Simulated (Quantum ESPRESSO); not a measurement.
**A self-consistent single point of Sb (Im-3m, 1 atom in the cell) with Quantum ESPRESSO**

Computed with LDA (PZ), GBRV 1.5 ultrasoft (LDA) pseudopotentials (plane waves; Quantum ESPRESSO 7.5).

The input file:

```fortran
&control
   calculation = 'scf'
   prefix = 'sb'
   outdir = './tmp'
   pseudo_dir = './'
   tprnfor = .true.
   tstress = .true.
/
&system
   ibrav = 0
   nat = 1
   ntyp = 1
   ecutwfc = 40
   ecutrho = 200
   occupations = 'smearing'
   smearing = 'gaussian'
   degauss = 0.0073499
/
&electrons
   conv_thr = 1.0d-10
/
ATOMIC_SPECIES
Sb   121.7600  sb_lda_v1.4.uspp.F.UPF
CELL_PARAMETERS angstrom
  -1.8619830000     1.8619830000     1.8619830000
   1.8619830000    -1.8619830000     1.8619830000
   1.8619830000     1.8619830000    -1.8619830000
ATOMIC_POSITIONS angstrom
Sb    0.0000000000    0.0000000000    0.0000000000
K_POINTS automatic
10 10 10  0 0 0
```

Output, abridged:

```
     Message from routine setup:
     using ibrav=0 with symmetry is DISCOURAGED, use correct ibrav instead
     G-vector sticks info
     --------------------
     sticks:   dense  smooth     PW     G-vecs:    dense   smooth      PW
     Sum         557     451    173                 8391     5979    1433

     bravais-lattice index     =            0
     lattice parameter (alat)  =       6.0945  a.u.
     unit-cell volume          =     174.2544 (a.u.)^3
     number of atoms/cell      =            1
     number of atomic types    =            1
     number of electrons       =        15.00
     number of Kohn-Sham states=           12
     kinetic-energy cutoff     =      40.0000  Ry
     charge density cutoff     =     200.0000  Ry
     scf convergence threshold =      1.0E-10
     mixing beta               =       0.7000
     number of iterations used =            8  plain     mixing
     Exchange-correlation=  SLA  PZ   NOGX NOGC
                           (   1   1   0   0   0   0   0)

     crystal axes: (cart. coord. in units of alat)
               a(1) = (  -0.577350   0.577350   0.577350 )
               a(2) = (   0.577350  -0.577350   0.577350 )
               a(3) = (   0.577350   0.577350  -0.577350 )

     reciprocal axes: (cart. coord. in units 2 pi/alat)
               b(1) = (  0.000000  0.866025  0.866025 )
               b(2) = (  0.866025  0.000000  0.866025 )
               b(3) = (  0.866025  0.866025  0.000000 )

     ./sb_lda_v1.4.uspp.F.UPF
     Pseudo is Ultrasoft + core correction, Zval = 15.0
     Using radial grid of  891 points,  6 beta functions with:
     Q(r) pseudized with  8 coefficients,  rinner =    1.350   1.350   1.350
                                                       1.350   1.350

     atomic species   valence    mass     pseudopotential
     Sb               15.00   121.76000     Sb( 1.00)

     48 Sym. Ops., with inversion, found

   Cartesian axes

     site n.     atom                  positions (alat units)
         1        Sb     tau(   1) = (   0.0000000   0.0000000   0.0000000  )

     number of k points=    47  Gaussian smearing, width (Ry)=  0.0073
                       cart. coord. in units 2pi/alat
        k(    1) = (   0.0000000   0.0000000   0.0000000), wk =   0.0020000
        k(    2) = (   0.0866025   0.0866025   0.0000000), wk =   0.0240000
        k(    3) = (   0.1732051   0.1732051   0.0000000), wk =   0.0240000
   [... 44 lines left out ...]

     Dense  grid:     8391 G-vectors     FFT dimensions: (  27,  27,  27)

     Smooth grid:     5979 G-vectors     FFT dimensions: (  25,  25,  25)

     Initial potential from superposition of free atoms

     starting charge      14.0000, renormalised to      15.0000

     Self-consistent Calculation

     iteration #  1     ecut=    40.00 Ry     beta= 0.70
     Davidson diagonalization with overlap
     ethr =  1.00E-02,  avg # of iterations =  5.4

     total energy              =    -184.20533174 Ry
     estimated scf accuracy    <       0.99660330 Ry

     iteration #  2     ecut=    40.00 Ry     beta= 0.70
     Davidson diagonalization with overlap
     ethr =  6.64E-03,  avg # of iterations =  2.0

     total energy              =    -184.53450889 Ry
     estimated scf accuracy    <       0.09434849 Ry

     iteration #  3     ecut=    40.00 Ry     beta= 0.70
     Davidson diagonalization with overlap
     ethr =  6.29E-04,  avg # of iterations =  2.1

     total energy              =    -184.55308705 Ry
     estimated scf accuracy    <       0.00045852 Ry

   [... 3 blocks of this kind left out ...]

     iteration #  7     ecut=    40.00 Ry     beta= 0.70
     Davidson diagonalization with overlap
     ethr =  1.98E-11,  avg # of iterations =  2.8

     total energy              =    -184.55318888 Ry
     estimated scf accuracy    <          7.4E-10 Ry

     iteration #  8     ecut=    40.00 Ry     beta= 0.70
     Davidson diagonalization with overlap
     ethr =  4.91E-12,  avg # of iterations =  2.0

     End of self-consistent calculation

          k = 0.0000 0.0000 0.0000 (   767 PWs)   bands (ev):

   -16.9795 -16.9795 -16.9795 -16.8960 -16.8960  -1.0795  17.8350  17.8350
    17.8350  23.7155  23.7155  23.7156

          k = 0.0866 0.0866 0.0000 (   728 PWs)   bands (ev):

   -16.9819 -16.9750 -16.9665 -16.8988 -16.8966  -0.8625  16.2792  17.1708
    17.6469  22.0884  22.3237  23.7594

   [... 45 blocks of this kind left out ...]

     the Fermi energy is    12.1176 ev

!    total energy              =    -184.55318888 Ry
     estimated scf accuracy    <          2.9E-12 Ry
     smearing contrib. (-TS)   =      -0.00044526 Ry
     internal energy E=F+TS    =    -184.55274362 Ry

     The total energy is F=E-TS. E is the sum of the following terms:
     one-electron contribution =     -68.59980557 Ry
     hartree contribution      =      43.82594153 Ry
     xc contribution           =     -43.42312697 Ry
     ewald contribution        =    -116.35575261 Ry

     convergence has been achieved in   8 iterations

     Forces acting on atoms (cartesian axes, Ry/au):

     atom    1 type  1   force =     0.00000000    0.00000000    0.00000000

     Total force =     0.000000     Total SCF correction =     0.000000

          total   stress  (Ry/bohr**3)                   (kbar)     P=       -0.84
  -0.00000568  -0.00000000  -0.00000000           -0.84       -0.00       -0.00
  -0.00000000  -0.00000568  -0.00000000           -0.00       -0.84       -0.00
  -0.00000000  -0.00000000  -0.00000568           -0.00       -0.00       -0.84

   JOB DONE.
```

The run converged in 8 iterations.

The starting cell comes from a database of computed structures (which also holds hypothetical and non-ambient phases and stackings), without a prior relaxation at this level. Its lattice was rescaled by up to half a per cent.
